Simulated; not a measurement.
## TiCo2, response to strain

The parent structure is TiCo2 in the cubic Laves (MgCu2 type) structure (space group Fd-3m, No. 227; non-magnetic).

```yaml
crystal:
  lattice:
    - [0.00000, 3.27660, 3.27660]
    - [3.27660, 0.00000, 3.27660]
    - [3.27660, 3.27660, 0.00000]
  atoms:
    - { symbol: Ti, position: [0.00000, 0.00000, 0.00000] }
    - { symbol: Ti, position: [0.25000, 0.25000, 0.25000] }
    - { symbol: Co, position: [0.12500, 0.62500, 0.62500] }
    - { symbol: Co, position: [0.62500, 0.62500, 0.12500] }
    - { symbol: Co, position: [0.62500, 0.12500, 0.62500] }
    - { symbol: Co, position: [0.62500, 0.62500, 0.62500] }
```

Cartesian axes are those of the cell as printed.

Strains are applied to the cell and any free atomic positions relax; under biaxial strain the out-of-plane vector relaxes too.

Computed with plane-wave PAW DFT at the PBEsol level (unnamed code 420 eV), spin-orbit coupling left out.

Notes on the quantities. energy relative to the base: free energy F; pressure: mean of the normal stresses, compression positive.

| case | shortest interatomic distance | space group | energy relative to the base | pressure |
|---|---|---|---|---|
| base | 2.317 Å | Fd-3m (No. 227) | 0 meV/atom | 0.0 GPa |
| biaxial strain −1.13 %, plane normal [001], relaxed out of plane | [?] | I4_1/amd (No. 141) | [?] | 3.0 GPa |
| biaxial strain +0.78 %, plane normal [110], relaxed out of plane | 2.304 Å | Imma (No. 74) | [?] | -2.2 GPa |
| biaxial strain −0.59 %, plane normal [111], relaxed out of plane | 2.303 Å | R-3m (No. 166) | +1.2 meV/atom | 1.9 GPa |
| uniaxial strain ε_zz = −5.61 % | [?] | I4_1/amd (No. 141) | +47 meV/atom | 15.6 GPa |

Task: What belongs in the blanks?

Result: 
- biaxial strain −1.13 %, plane normal [001], relaxed out of plane, shortest interatomic distance: 2.291 Å
- biaxial strain −1.13 %, plane normal [001], relaxed out of plane, energy relative to the base: +3.6 meV/atom
- biaxial strain +0.78 %, plane normal [110], relaxed out of plane, energy relative to the base: +1.9 meV/atom
- uniaxial strain ε_zz = −5.61 %, shortest interatomic distance: 2.253 Å

A biaxial case was relaxed in a doubled cell and then solved in the primitive one. Without a gap, meshes like the base's 12×12×12 leave anisotropic stresses uncertain by several tenths of a GPa, and small strain energies with them. No phonon test of stability was made. Starting moments died away, wholly or in part, for the base; another magnetic solution may exist. All final runs are without spin polarisation.
